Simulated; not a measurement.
Effective masses and thermopower of SrTiO$_{3}$ under load (space group Pm-3m)

```
CELL_PARAMETERS angstrom
      3.85829     0.00000     0.00000
      0.00000     3.85829     0.00000
      0.00000     0.00000     3.85829
ATOMIC_POSITIONS crystal
  Sr 0.00000 0.00000 0.00000
  Ti 0.50000 0.50000 0.50000
  O  0.50000 0.00000 0.50000
  O  0.00000 0.50000 0.50000
  O  0.50000 0.50000 0.00000
```

Computed with PBEsol, rigid bands (plane waves, PAW, scalar-relativistic). Condition of this run: hydrostatic pressure 5 GPa (the target of the relaxation). Geometry: cell and atoms relaxed with PBEsol, then loaded as said.

```json
{
  "band_gap": "1.90 eV",
  "electron conductivity mass (300 K, dilute)": "0.61 mₑ",
  "hole conductivity mass (300 K, dilute)": "1.80 mₑ",
  "effective density of states N_c (300 K)": "7.1e19 cm⁻³",
  "effective density of states N_v (300 K)": "2.8e20 cm⁻³",
  "density_of_states_mass_electrons": "2.0 mₑ",
  "density_of_states_mass_holes": "5.0 mₑ",
  "Seebeck coefficient, n-type 1e19 cm⁻³, 300 K": "-388 μV/K",
  "best n-type power factor at 300 K for τ = 10 fs (best axis; densities from 1e16 to 1e21 cm⁻³ tried, whether or not they can be reached)": "21 μW/(cm·K²) at 3e20 cm⁻³",
  "Seebeck coefficient, p-type 1e19 cm⁻³, 300 K": "512 μV/K"
}
```

Rigid bands; masses and Seebeck coefficients take one relaxation time τ for all states and one kind of carrier; polarons and phonon drag are left out. Spin-orbit coupling is left out; where it splits the top of the valence band, N_v and the p-type Seebeck coefficient come out somewhat high without it.
